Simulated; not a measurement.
Step 3 of a relaxation of a melt-quenched model of amorphous B$_{32}$N$_{30}$O$_{3}$. It is a model cell: composition and starting density were chosen by hand, and all elements were melted together.

```
CELL_PARAMETERS angstrom
      8.77614     0.00000     0.00000
      0.00000     8.77614     0.00000
      0.00000     0.00000     8.77614
ATOMIC_POSITIONS crystal
  B  0.59829 0.69479 0.10346
  B  0.73885 0.93519 0.14496
  B  0.55124 0.29223 0.22557
  B  0.44617 0.25346 0.89616
  B  0.27499 0.91653 0.29673
  B  0.62230 0.95297 0.62563
  B  0.33607 0.78856 0.03190
  B  0.98667 0.37237 0.35973
  B  0.68522 0.90536 0.89324
  B  0.39516 0.46840 0.71169
  B  0.02122 0.08205 0.36945
  B  0.02217 0.88655 0.45886
  B  0.30658 0.55382 0.43857
  B  0.77306 0.30452 0.94000
  B  0.25861 0.99345 0.87333
  B  0.11341 0.82717 0.82272
  B  0.62104 0.66210 0.65185
  B  0.50104 0.04300 0.37454
  B  0.20106 0.42720 0.90621
  B  0.12316 0.44224 0.63327
  B  0.36730 0.51252 0.11106
  B  0.83975 0.20524 0.19144
  B  0.10782 0.52435 0.19616
  B  0.46110 0.78658 0.47542
  B  0.77251 0.03562 0.41711
  B  0.94867 0.54271 0.83536
  B  0.05104 0.59807 0.44440
  B  0.39565 0.05799 0.10567
  B  0.53208 0.55892 0.29546
  B  0.78205 0.48001 0.22022
  B  0.91293 0.72002 0.65504
  B  0.64794 0.44451 0.82204
  N  0.91719 0.01294 0.48709
  N  0.37205 0.10491 0.94460
  N  0.94653 0.49377 0.23557
  N  0.12456 0.95397 0.34779
  N  0.20563 0.48249 0.06573
  N  0.26593 0.82177 0.89060
  N  0.32517 0.91189 0.14149
  N  0.67902 0.83577 0.03784
  N  0.78011 0.03924 0.24235
  N  0.17974 0.58864 0.33446
  N  0.01163 0.44312 0.50771
  N  0.43976 0.66028 0.06618
  N  0.62735 0.05175 0.48559
  N  0.34645 0.37355 0.84094
  N  0.48068 0.13496 0.23143
  N  0.45239 0.42680 0.22543
  N  0.69581 0.97767 0.76655
  N  0.71531 0.32524 0.23256
  N  0.39756 0.91967 0.40636
  N  0.60809 0.29889 0.89471
  N  0.67445 0.61192 0.22182
  N  0.08270 0.45041 0.79600
  N  0.28133 0.48466 0.58973
  N  0.55166 0.52658 0.71689
  N  0.00968 0.73725 0.51917
  N  0.45140 0.63146 0.41217
  N  0.54885 0.80459 0.60793
  N  0.80771 0.46215 0.87335
  N  0.98611 0.22376 0.29737
  N  0.98178 0.71983 0.80679
  O  0.11633 0.99281 0.78854
  O  0.77462 0.65821 0.63208
  O  0.86218 0.21092 0.02518
```

Computed with PBE, scalar-relativistic without spin-orbit coupling (plane waves to 420 eV, PAW). Sampling: one k-point at (1/4, 1/4, 1/4); Fermi-Dirac width 0.02 eV; no spin polarisation.

Predict the force on each atom.


| atom | Fx | Fy | Fz |
|---|---|---|---|
| B1 | 0.10 | -0.03 | 0.00 |
| B2 | -0.01 | -0.14 | 0.16 |
| B3 | 0.07 | 0.09 | -0.01 |
| B4 | 0.02 | -0.05 | -0.17 |
| B5 | 0.08 | -0.04 | 0.04 |
| B6 | 0.05 | 0.07 | -0.05 |
| B7 | 0.14 | 0.09 | 0.04 |
| B8 | -0.07 | -0.19 | 0.30 |
| B9 | 0.04 | 0.14 | -0.17 |
| B10 | 0.06 | -0.09 | -0.06 |
| B11 | 0.03 | -0.20 | 0.09 |
| B12 | 0.08 | 0.04 | 0.04 |
| B13 | -0.15 | 0.04 | 0.09 |
| B14 | -0.02 | -0.18 | 0.11 |
| B15 | -0.55 | 0.12 | -0.24 |
| B16 | 0.03 | 0.19 | 0.41 |
| B17 | 0.06 | -0.07 | 0.00 |
| B18 | -0.07 | 0.08 | -0.04 |
| B19 | -0.03 | 0.09 | 0.03 |
| B20 | -0.10 | 0.02 | 0.00 |
| B21 | 0.13 | 0.03 | 0.06 |
| B22 | 0.11 | 0.16 | -0.04 |
| B23 | 0.16 | 0.00 | -0.10 |
| B24 | 0.07 | -0.10 | 0.06 |
| B25 | -0.04 | 0.04 | 0.18 |
| B26 | 0.07 | 0.03 | 0.02 |
| B27 | -0.18 | 0.07 | -0.24 |
| B28 | 0.03 | 0.10 | -0.11 |
| B29 | 0.01 | -0.04 | 0.00 |
| B30 | 0.09 | 0.12 | -0.01 |
| B31 | 0.06 | -0.07 | 0.08 |
| B32 | 0.11 | 0.03 | -0.10 |
| N33 | 0.06 | 0.07 | -0.17 |
| N34 | 0.01 | -0.07 | 0.17 |
| N35 | -0.10 | 0.08 | 0.19 |
| N36 | -0.13 | 0.11 | 0.00 |
| N37 | -0.19 | -0.03 | -0.02 |
| N38 | -0.26 | 0.12 | -0.28 |
| N39 | -0.15 | 0.05 | 0.00 |
| N40 | 0.07 | 0.17 | -0.13 |
| N41 | 0.11 | -0.08 | 0.01 |
| N42 | 0.14 | 0.02 | 0.03 |
| N43 | 0.15 | -0.08 | -0.02 |
| N44 | -0.08 | -0.08 | 0.02 |
| N45 | 0.02 | -0.01 | 0.00 |
| N46 | -0.01 | 0.04 | 0.09 |
| N47 | -0.09 | -0.06 | 0.06 |
| N48 | 0.04 | -0.10 | -0.10 |
| N49 | -0.13 | -0.29 | 0.21 |
| N50 | -0.01 | -0.04 | 0.02 |
| N51 | -0.04 | -0.06 | -0.08 |
| N52 | -0.03 | 0.04 | 0.00 |
| N53 | -0.06 | -0.04 | -0.12 |
| N54 | 0.05 | -0.12 | 0.03 |
| N55 | 0.08 | 0.06 | -0.04 |
| N56 | -0.09 | 0.04 | 0.02 |
| N57 | -0.06 | 0.07 | -0.18 |
| N58 | 0.11 | -0.08 | 0.04 |
| N59 | -0.07 | 0.12 | -0.09 |
| N60 | 0.01 | 0.07 | -0.04 |
| N61 | -0.08 | 0.04 | -0.22 |
| N62 | -0.16 | -0.05 | -0.16 |
| O63 | 0.76 | -0.36 | 0.25 |
| O64 | -0.15 | 0.00 | 0.13 |
| O65 | -0.06 | 0.09 | 0.01 |
(forces in eV/Å)
